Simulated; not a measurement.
Start from VSi$_{2}$ (space group P6_422, No. 181; a = 4.567 Å, c = 6.366 Å).

(Cell as relaxed with PBE.)

Levels (PAW, earlier PAW set): PBE (420 eV, no spin-orbit coupling); r2SCAN (500 eV, no spin-orbit coupling).

Each level relaxes its own structure.

```tsv
quantity	PBE	r2SCAN
volume per atom	12.78 Å³	…
lattice parameter a	456.7 pm	…
lattice parameter c	636.6 pm	…
band gap	zero	…
magnetic state	non-magnetic	…
largest site moment	0.00 μB	…
```

Problem. Predict the r2SCAN column.

Solution. 
- volume per atom, r2SCAN: 12.51 Å³
- lattice parameter a, r2SCAN: 453.3 pm
- lattice parameter c, r2SCAN: 632.6 pm
- band gap, r2SCAN: zero
- magnetic state, r2SCAN: weakly magnetic (sensitive to the mesh)
- largest site moment, r2SCAN: 0.05 μB

PBE's volume per atom lies 0.265 Å³ above r2SCAN's (2.1 %); PBE's lattice parameter a lies 3.32 pm above r2SCAN's (0.7 %); PBE's lattice parameter c lies 4.0 pm above r2SCAN's (0.6 %); they disagree on the magnetic state; PBE's largest site moment lies 0.05 μB below r2SCAN's; the two agree on the band gap. Neither level is exact; r2SCAN is the comparison here, not a measurement.

The magnetic state is the one reached from the starting moments; the real material's order can differ, and small cells can't hold many antiferromagnetic ones. Whether these cells are dynamically stable was not tested. Seeded moments were not kept for the base. Spin-polarised in the final run: r2SCAN base; the other runs are not. An odd electron count without spin: VSi2.
